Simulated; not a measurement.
Base system: an 8-atom supercell of MnSi (space group P2_13, No. 198; ferromagnetic) at its relaxed geometry.

```
CELL_PARAMETERS angstrom
      4.51822     0.00000     0.00000
      0.00000     4.51822     0.00000
      0.00000     0.00000     4.51822
ATOMIC_POSITIONS crystal
  Mn 0.13642 0.13642 0.13642
  Mn 0.63642 0.36358 0.86358
  Mn 0.86358 0.63642 0.36358
  Mn 0.36358 0.86358 0.63642
  Si 0.84517 0.84517 0.84517
  Si 0.34517 0.65483 0.15483
  Si 0.15483 0.34517 0.65483
  Si 0.65483 0.15483 0.34517
```

Method: Kohn–Sham DFT with the PBE functional, run with PAW and 420 eV plane waves, no spin-orbit coupling, earlier PAW set.

Before the change:

The pressure comes out as 0.0 GPa and the distance from each Mn atom to its single nearest Si atom is 4.31 bohr.

Modification: a neutral Hg on a Mn site, atoms relaxed at fixed cell, starting from a slightly rattled geometry.

### Question
Estimate the effect on the largest displacement of a host atom from its site in the perfect cell.

### Answer
The largest displacement of a host atom from its site in the perfect cell amounts to 0.22 Å.

### Question
Predict the new pressure.

### Answer
The pressure goes from zero to 27.8 GPa.

### Question
What does the calculation give for the distance from the Hg atom to the Si atom that was nearest to the replaced Mn?

### Answer
The distance to that Si atom increases by 0.44 bohr (4.31 bohr → 4.75 bohr). It is no longer the nearest: three other Si atoms now lie closer to the Hg, at 2.44 Å.

The magnetic state is the one reached from the starting moments; the real material's order can differ, and small cells can't hold many antiferromagnetic ones. In so small a cell the defect repeats every few ångströms: this is an ordered compound, not a dilute defect. The defect cell is spin-polarised and ends with 2.9 μB.
